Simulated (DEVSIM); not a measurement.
Structure: abrupt In0.49Ga0.51P n-p junction, at 300 K.

```
layer (left to right)       material  thickness (μm)  Nd (cm⁻³)  Na (cm⁻³)  τn (s)  τp (s)
---------------------  -------------  --------------  ---------  ---------  ------  ------
1                      In0.49Ga0.51P           0.110     8.5e16          -  2.1e-8  2.1e-8
2                      In0.49Ga0.51P             160          -     2.7e16  2.1e-8  2.1e-8
```

Left contact: ohmic. Right contact: ohmic. Voltage is applied to the left contact. Recombination: SRH at mid-gap, radiative. Mobility is constant in doping. Where it depends on doping, it is μmin + (μ − μmin)/(1 + (N/Nref)^α).

Constants are typed, rounded textbook-type inputs, not results; the design itself was drawn at random and stands for no fabricated device. Values at 300 K. The table also holds parameters that only a changed run uses.

```
parameter      In0.49Ga0.51P
-------------  -------------
gap (eV)                1.89
affinity (eV)              4
permittivity            11.8
Nc (cm⁻³)               9e17
Nv (cm⁻³)             1.3e19
μn (cm²/Vs)             1500
μp (cm²/Vs)               80
μn,min                   400
μp,min                    15
Nref,n                  2e16
Nref,p                1.5e17
αn                       0.7
αp                       0.8
B (cm³/s)              1e-10
Cn (cm⁶/s)             3e-30
Cp (cm⁶/s)             3e-30
```

DEVSIM, 1D drift-diffusion, Boltzmann statistics, complete ionisation; no tunnelling, impact ionisation, image-force lowering or self-heating.

Base results: largest field in the device at zero bias (V/cm) 100000; dark forward voltage at 1 A/cm² (V) 1.525; potential step across the device at zero bias (V) 1.669.

Question: What follows from this one change: thickness of layer 1 0.11 → 0.038 μm?

Answer: largest field in the device at zero bias little changed (110000 V/cm); dark forward voltage at 1 A/cm² 1.525 → 1.494 V; potential step across the device at zero bias little changed (1.669 V).

Question: What follows from this one change: doping Na of layer 2 2.7e+16 → 2.7e+15 cm^-3?

Answer: largest field in the device at zero bias 100000 → 36000 V/cm; dark forward voltage at 1 A/cm² 1.525 → 1.867 V; potential step across the device at zero bias 1.669 → 1.610 V.

Question: What follows from this one change: doping-dependent mobility in place of the constant one?

Answer: largest field in the device at zero bias little changed (100000 V/cm); dark forward voltage at 1 A/cm² 1.525 → 1.542 V; potential step across the device at zero bias little changed (1.669 V).
